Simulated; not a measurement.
Start from Ge$_{2}$Sb$_{2}$Te$_{5}$ (space group P-3m1, No. 164; a = 4.2232 Å, c = 16.8708 Å). Axes: x lies along a and z along c of the hexagonal cell.

Level of theory: PBEsol (PAW; 420 eV plane waves; spin-orbit coupling left out).

Before the change:

* **Shortest interatomic distance**: 2.948 Å

The change: the symmetric strain tensor [-0.0165 0.0026 0.0080; 0.0026 -0.0046 -0.0034; 0.0080 -0.0034 -0.0164]; the atoms relax in the strained cell.

### Question
Estimate the effect on the stress, largest internal atomic displacement and shortest interatomic distance.

### Answer
The stress (xx, yy, zz, yz, xz, xy; compression positive) is (2.54, 1.22, 1.97, 0.69, -1.06, -0.66) GPa; the largest internal atomic displacement is 0.088 Å; the shortest interatomic distance falls by 0.058 Å to 2.890 Å.

Stability against distortions was not tested.
